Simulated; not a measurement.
## TeO2 (Pbca, No. 61): properties by level of theory

```csv
level (code),cohesive energy (eV/atom),band gap (eV)
PBEsol-D3(BJ),?,1.97
HSE06,3.49,3.60
PBE0,3.48,?
```

Question: Fill in the missing entries.

Answer: 
- PBEsol-D3(BJ), cohesive energy (eV/atom): 4.45
- PBE0, band gap (eV): 4.31

Computed values are for a static lattice. Levels without +SOC have no spin–orbit coupling; where heavier elements are present it shifts gaps, mostly down, and can invert bands.  Each level is taken at its own relaxed cell. Cutoffs and k meshes differ between the levels. The program's density-functional and Hartree–Fock values are scalar-relativistic unless marked +SOC, with PAW data made under PBE.

The program's density-functional and Hartree–Fock values are scalar-relativistic unless marked +SOC, with PAW data made under PBE.

Unless a cell is named, each level is at its own relaxed cell (PBEsol-D3(BJ) 14.42, HSE06 16.60, PBE0 16.53 Å³/atom).

Free atoms are spin-polarised, in the lowest state found; at levels without +SOC their spin–orbit coupling is left out.

Static lattice: no zero-point or thermal effects.
